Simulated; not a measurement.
Defect: interstitial H in TiO2 (Pbca), charge state +1. Method: PBE, PAW (plane waves to 420 eV).

Settings: 96 host sites, the relaxed PBE lattice, the Γ point alone, smearing 0.01 eV, spin-restricted, no image-charge correction. Energies are static. The charge state is imposed; whether it is stable for some Fermi level was not computed. Sites that were not tried may lie lower.

Barriers: single points on a 2×2×2 k-point mesh shifted by half a step at the bands' geometries.

Relaxed starting cell (atoms counted from 1):

```xyz
97
Lattice="10.3397 0.0000 0.0000 0.0000 9.2579 0.0000 0.0000 0.0000 11.0085" Properties=species:S:1:pos:R:3 pbc="T T T"
Ti     0.6873     3.4241     2.2665
Ti     0.7019     3.4197     7.7599
Ti     5.8525     3.4346     2.2661
Ti     5.9006     3.4606     7.7427
Ti     4.4603     5.8325     3.2368
Ti     4.4597     5.8197     8.7453
Ti     9.6149     5.8449     3.2395
Ti     9.6360     5.8179     8.7555
Ti     1.8521     5.7699     4.9533
Ti     1.8743     5.7871    10.5104
Ti     7.0410     5.8261     4.9984
Ti     7.0483     5.8534    10.5097
Ti     3.2820     3.4080     0.4888
Ti     3.2905     3.4319     5.9926
Ti     8.3990     3.4658     0.5038
Ti     8.4657     3.4375     5.9968
Ti     3.2765     1.1939     3.2432
Ti     3.3488     1.2243     8.7291
Ti     8.4484     1.1999     3.2391
Ti     8.4489     1.1801     8.7436
Ti     1.8685     8.0714     2.2510
Ti     1.9195     7.9295     7.5698
Ti     7.0485     8.0761     2.2561
Ti     7.0484     8.0473     7.7638
Ti     4.4730     8.0570     0.5031
Ti     4.5121     8.0984     5.9873
Ti     9.6411     8.0603     0.4855
Ti     9.6144     8.0579     5.9875
Ti     0.6990     1.2003     5.0128
Ti     0.6327     1.2786    10.5596
Ti     5.8749     1.2265     4.9996
Ti     5.8825     1.1934    10.5212
O      2.3809     2.4949     2.1449
O      2.3905     2.4714     7.6604
O      7.5493     2.5057     2.1629
O      7.5724     2.4995     7.6633
O      2.7643     6.7433     3.3258
O      2.7638     6.7353     8.8230
O      7.9358     6.7566     3.3519
O      7.9445     6.7521     8.8560
O      0.1902     6.7575     4.8974
O      0.1881     6.7637    10.3945
O      5.3576     6.7582     4.9002
O      5.3543     6.7539    10.4095
O      4.9688     2.4962     0.5921
O      4.9819     2.5006     6.1005
O     10.1257     2.5156     0.6318
O     10.1514     2.4949     6.1088
O      4.9718     2.1282     3.3555
O      4.9838     2.1144     8.8412
O     10.1482     2.1288     3.3615
O     10.1842     2.0869     8.8600
O      0.1822     7.1312     2.1469
O      0.1986     7.0952     7.6299
O      5.3537     7.1319     2.1477
O      5.3642     7.1285     7.6644
O      2.7516     7.1718     0.5350
O      2.7808     7.1129     6.0806
O      7.9413     7.1341     0.5954
O      7.9329     7.1301     6.1009
O      2.3896     2.1226     4.9070
O      2.3780     2.1156    10.3844
O      7.5634     2.1289     4.9112
O      7.5573     2.1372    10.4138
O      4.2211     0.0998     4.6849
O      4.2244     0.0949    10.1980
O      9.3916     0.0959     4.6930
O      9.3787     0.1179    10.2114
O      0.9341     9.1743     0.8154
O      0.9377     9.1633     6.3451
O      6.1222     9.1625     0.8165
O      6.1166     9.1620     6.3111
O      3.5264     9.1567     1.9421
O      3.5091     9.1548     7.4262
O      8.6973     9.1609     1.9442
O      8.7066     9.1484     7.4477
O      1.6320     0.0923     3.5697
O      1.6950    -0.0691     9.2080
O      6.8036     0.1035     3.5622
O      6.8111     0.0971     9.0680
O      1.6274     4.5290     0.8164
O      1.6382     4.5206     6.3126
O      6.7948     4.5389     0.8106
O      6.8041     4.5293     6.3177
O      3.5321     4.7167     4.6855
O      3.5249     4.7183    10.1983
O      8.7020     4.7301     4.6986
O      8.6991     4.7314    10.2022
O      0.9441     4.7201     3.5704
O      0.9431     4.7097     9.0719
O      6.1140     4.7267     3.5639
O      6.1182     4.7242     9.0641
O      4.2135     4.5273     1.9387
O      4.2179     4.5249     7.4437
O      9.3865     4.5366     1.9494
O      9.3932     4.5151     7.4533
H      2.0376     8.6074     9.9220
```
Cell charge +1.

End state 1 differs by these moves (Å; atoms that move under 0.08 Å are left out):

```tsv
atom	element	Δx	Δy	Δz
5	Ti	-0.02	-0.06	0.06
9	Ti	0.00	0.08	0.06
15	Ti	0.08	-0.01	0.04
18	Ti	-0.09	0.02	-0.07
22	Ti	-0.04	0.13	0.20
25	Ti	0.07	-0.19	0.12
30	Ti	0.05	-0.08	-0.05
57	O	0.05	-0.08	0.09
66	O	-0.15	0.04	0.13
78	O	-0.07	0.19	-0.17
97	H	1.43	1.25	1.03
```

Problem. Give the forward and backward barriers to end state 1 at the level PBE, PAW.

Solution. forward 0.64 eV, backward 0.55 eV; at the saddle point atom 97 has neighbours O at 1.21, O at 1.27; Ti at 2.07 Å. The check of the saddle point's order was inconclusive.

End state 2 differs by these moves (Å; atoms that move under 0.08 Å are left out):

```json
[
 {"atom": "2", "element": "Ti", "Δx": "0.02", "Δy": "0.06", "Δz": "-0.05"},
 {"atom": "9", "element": "Ti", "Δx": "0.04", "Δy": "0.06", "Δz": "0.06"},
 {"atom": "21", "element": "Ti", "Δx": "0.04", "Δy": "-0.06", "Δz": "0.10"},
 {"atom": "22", "element": "Ti", "Δx": "-0.04", "Δy": "0.13", "Δz": "0.19"},
 {"atom": "27", "element": "Ti", "Δx": "-0.08", "Δy": "-0.02", "Δz": "-0.01"},
 {"atom": "30", "element": "Ti", "Δx": "-0.02", "Δy": "0.11", "Δz": "-0.17"},
 {"atom": "69", "element": "O", "Δx": "0.15", "Δy": "-0.05", "Δz": "-0.13"},
 {"atom": "78", "element": "O", "Δx": "-0.05", "Δy": "0.16", "Δz": "-0.14"},
 {"atom": "97", "element": "H", "Δx": "-0.35", "Δy": "0.05", "Δz": "1.14"}
]
```

Problem. What is the computed forward and backward barriers to end state 2 (PBE, PAW)?

Solution. forward 0.59 eV, backward 0.50 eV; at the saddle point atom 97 has neighbours O at 1.23, O at 1.26; Ti at 2.08 Å. The check of the saddle point's order was inconclusive.

End state 3 differs by these moves (Å; atoms that move under 0.08 Å are left out):

```
atom  element     Δx     Δy     Δz
----  -------  -----  -----  -----
10         Ti  -0.07  -0.13  -0.12
18         Ti  -0.07  -0.05   0.03
22         Ti  -0.04   0.11   0.18
25         Ti   0.15   0.08   0.02
30         Ti   0.05  -0.07  -0.04
32         Ti  -0.01   0.07  -0.06
57          O  -0.09   0.09  -0.12
78          O  -0.03   0.12  -0.10
97          H   0.23  -0.62   0.96
```

Problem. Estimate the forward and backward barriers to end state 3 that PBE, PAW returns for this input.

Solution. forward 0.63 eV, backward 0.57 eV; at the saddle point atom 97 has neighbours O at 1.27, O at 1.28 Å. The program found a first-order saddle point.
